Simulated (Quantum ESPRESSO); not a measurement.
Quantum ESPRESSO run on PtAl2 (Fm-3m, 3 atoms in the cell): self-consistent single point

Computed with PBE, PseudoDojo standard norm-conserving (PBE) pseudopotentials (plane waves; Quantum ESPRESSO).

Input:

```fortran
&CONTROL
  calculation = 'scf'
  prefix = 'run'
  outdir = './tmp/'
  pseudo_dir = './'
  tprnfor = .true.
  tstress = .true.
/
&SYSTEM
  ibrav = 2
  A = 5.9277300000
  nat = 3
  ntyp = 2
  ecutwfc = 85
  occupations = 'smearing'
  smearing = 'gauss'
  degauss = 0.0073499
/
&ELECTRONS
  conv_thr = 1.0d-10
  mixing_beta = 0.3
/
ATOMIC_SPECIES
Al    26.9815  Al.upf
Pt   195.0840  Pt.upf
ATOMIC_POSITIONS {angstrom}
Al   -1.4819325000    1.4819325000    1.4819325000
Al   -4.4457975000    4.4457975000    4.4457975000
Pt    0.0000000000    0.0000000000    0.0000000000
K_POINTS {automatic}
7 7 7  0 0 0
```

The program printed (abridged):

```
     G-vector sticks info
     --------------------
     sticks:   dense  smooth     PW     G-vecs:    dense   smooth      PW
     Sum        1483    1483    433                37309    37309    5817

     bravais-lattice index     =            2
     lattice parameter (alat)  =      11.2018  a.u.
     unit-cell volume          =     351.4001 (a.u.)^3
     number of atoms/cell      =            3
     number of atomic types    =            2
     number of electrons       =        24.00
     number of Kohn-Sham states=           16
     kinetic-energy cutoff     =      85.0000  Ry
     charge density cutoff     =     340.0000  Ry
     scf convergence threshold =      1.0E-10
     mixing beta               =       0.3000
     number of iterations used =            8  plain     mixing
     Exchange-correlation= PBE
                           (   1   4   3   4   0   0   0)

     crystal axes: (cart. coord. in units of alat)
               a(1) = (  -0.500000   0.000000   0.500000 )
               a(2) = (   0.000000   0.500000   0.500000 )
               a(3) = (  -0.500000   0.500000   0.000000 )

     reciprocal axes: (cart. coord. in units 2 pi/alat)
               b(1) = ( -1.000000 -1.000000  1.000000 )
               b(2) = (  1.000000  1.000000  1.000000 )
               b(3) = ( -1.000000  1.000000 -1.000000 )

     ./Al.upf
     Pseudo is Norm-conserving + core correction, Zval =  3.0
     Using radial grid of 1876 points,  6 beta functions with:

     ./Pt.upf
     Pseudo is Norm-conserving + core correction, Zval = 18.0
     Using radial grid of 1374 points,  8 beta functions with:

     atomic species   valence    mass     pseudopotential
     Al                3.00    26.98150     Al( 1.00)
     Pt               18.00   195.08400     Pt( 1.00)

     48 Sym. Ops., with inversion, found

   Cartesian axes

     site n.     atom                  positions (alat units)
         1        Al     tau(   1) = (  -0.2500000   0.2500000   0.2500000  )
         2        Al     tau(   2) = (  -0.7500000   0.7500000   0.7500000  )
         3        Pt     tau(   3) = (   0.0000000   0.0000000   0.0000000  )

     number of k points=    20  Gaussian smearing, width (Ry)=  0.0073
                       cart. coord. in units 2pi/alat
        k(    1) = (   0.0000000   0.0000000   0.0000000), wk =   0.0058309
        k(    2) = (  -0.1428571   0.1428571  -0.1428571), wk =   0.0466472
        k(    3) = (  -0.2857143   0.2857143  -0.2857143), wk =   0.0466472
   [... 17 lines left out ...]

     Dense  grid:    37309 G-vectors     FFT dimensions: (  48,  48,  48)

     Initial potential from superposition of free atoms

     starting charge      23.9950, renormalised to      24.0000

     Self-consistent Calculation

     iteration #  1     ecut=    85.00 Ry     beta= 0.30
     Davidson diagonalization with overlap
     ethr =  1.00E-02,  avg # of iterations =  4.4

     Threshold (ethr) on eigenvalues was too large:
     Diagonalizing with lowered threshold

     Davidson diagonalization with overlap
     ethr =  6.58E-04,  avg # of iterations =  1.8

     total energy              =    -270.62304101 Ry
     estimated scf accuracy    <       0.17080119 Ry

     iteration #  2     ecut=    85.00 Ry     beta= 0.30
     Davidson diagonalization with overlap
     ethr =  7.12E-04,  avg # of iterations =  2.0

     total energy              =    -270.65000788 Ry
     estimated scf accuracy    <       0.02174615 Ry

     iteration #  3     ecut=    85.00 Ry     beta= 0.30
     Davidson diagonalization with overlap
     ethr =  9.06E-05,  avg # of iterations =  3.0

     total energy              =    -270.64908886 Ry
     estimated scf accuracy    <       0.00932675 Ry

   [... 7 blocks of this kind left out ...]

     iteration # 11     ecut=    85.00 Ry     beta= 0.30
     Davidson diagonalization with overlap
     ethr =  4.33E-11,  avg # of iterations =  2.1

     total energy              =    -270.64952040 Ry
     estimated scf accuracy    <          2.5E-10 Ry

     iteration # 12     ecut=    85.00 Ry     beta= 0.30
     Davidson diagonalization with overlap
     ethr =  1.05E-12,  avg # of iterations =  2.8

     End of self-consistent calculation

          k = 0.0000 0.0000 0.0000 (  4645 PWs)   bands (ev):

   -87.6793 -41.8345 -41.8345 -41.8345   1.1375   6.2920   6.2920   6.2920
     7.6361   7.6361  14.2042  15.1199  15.1199  15.1199  16.6587  16.6587

          k =-0.1429 0.1429-0.1429 (  4666 PWs)   bands (ev):

   -87.6793 -41.8350 -41.8346 -41.8346   1.4151   6.1317   6.3809   6.3809
     7.6098   7.6098  12.5647  14.4254  14.4254  14.6099  17.1485  17.1486

   [... 18 blocks of this kind left out ...]

     the Fermi energy is    11.2906 ev

!    total energy              =    -270.64952040 Ry
     estimated scf accuracy    <          3.3E-11 Ry
     smearing contrib. (-TS)   =      -0.00075270 Ry
     internal energy E=F+TS    =    -270.64876770 Ry

     The total energy is F=E-TS. E is the sum of the following terms:
     one-electron contribution =    -138.50763157 Ry
     hartree contribution      =      77.00420089 Ry
     xc contribution           =     -51.95110452 Ry
     ewald contribution        =    -157.19423251 Ry

     convergence has been achieved in  12 iterations

     Forces acting on atoms (cartesian axes, Ry/au):

     atom    1 type  1   force =    -0.00000000   -0.00000000   -0.00000000
   [... zero for the other atoms too ...]

     Total force =     0.000000     Total SCF correction =     0.000000

          total   stress  (Ry/bohr**3)                   (kbar)     P=       10.99
   0.00007472   0.00000000   0.00000000           10.99        0.00        0.00
   0.00000000   0.00007472  -0.00000000            0.00       10.99       -0.00
   0.00000000  -0.00000000   0.00007472            0.00       -0.00       10.99

   JOB DONE.
```

The run converged in 12 iterations.

The starting cell has typed, rounded lattice constants, without a prior relaxation at this level. Its lattice was rescaled by up to half a per cent. Spin polarisation is off.

Cost on one core of a shared machine: roughly 60 s.
